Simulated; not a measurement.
Given:

```yaml
crystal:
  lattice:
    - [4.01757, 0.00000, 0.00000]
    - [2.00878, 3.47931, 0.00000]
    - [2.00878, -1.15977, 3.30056]
  atoms:
    - { symbol: Li, position: [0.50042, 0.24979, 0.74937] }
    - { symbol: Li, position: [0.49958, 0.75021, 0.25063] }
    - { symbol: S, position: [0.00000, 0.00000, 0.00000] }
```

No spin polarisation.

All numbers come from Kohn–Sham DFT with the PBE functional, run with PAW and 420 eV plane waves, no spin-orbit coupling. k-mesh 10×10×10 (Γ-centred); smearing 0.05 eV (Fermi–Dirac).

Problem. What is the computed electron mass?

Solution. 0.63 mₑ along k, 0.34 mₑ across (at X).

Problem. Estimate the space group.

Solution. R-3m (No. 166).

Problem. Predict the mean in-plane stress (compression positive).

Solution. +0.4 GPa.

The levels and masses belong to the bands next to the band gap. The cells carry an imposed strain or load. Effective masses come from finite differences of ±0.01 Å⁻¹. Along k means along the line from Γ to the band edge. Whether these cells are dynamically stable was not tested. The cell was made from Li2S in the anti-fluorite structure (space group Fm-3m, No. 225) by this change: biaxial strain −0.42 %, plane normal [111], relaxed out of plane.
